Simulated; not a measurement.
Structures of equal composition on the (111)A surface of zinc-blende GaAs (Ga plane on top): 2x2 O adatom at H3; 2x2 O adatom at T4. The slabs share one bottom face, and each structure is named by its start. These are constructed structures in small cells; real faces may alloy, dewet or reconstruct in larger ones, and not all known structures of the face are among them. Slabs of about 14 Å with all that they carry, Fermi-Dirac smearing of 0.025 eV. Bottom of the slabs: H caps. Relaxed from the named starts with such symmetry as they have, on meshes of like density; energies extrapolated to zero smearing; no spin-orbit coupling, no U. Spin-polarised runs, if any, are marked in brackets, and their order is one that fits the cell; the others ran without spin. Where a second, spin-polarised start was run, the lower counts.

Host crystal: zinc-blende GaAs, with a band gap (PBE, scalar-relativistic without spin-orbit coupling).

Calculation: r2SCAN, at the PBE geometry (plane waves to 500 eV, PAW).

Problem. Put the candidates in order of energy per 1x1 cell, lowest first, for r2SCAN, at the PBE geometry.

Solution. 2x2 O adatom at T4 (0.000 eV (2 Ga–O bonds formed; 1 As–O bonds broke) [spin start, no net moment], no gap over 0.04 eV on the mesh), 2x2 O adatom at H3 (0.094 eV [spin, 1.0 μB a cell], no gap over 0.04 eV on the mesh)
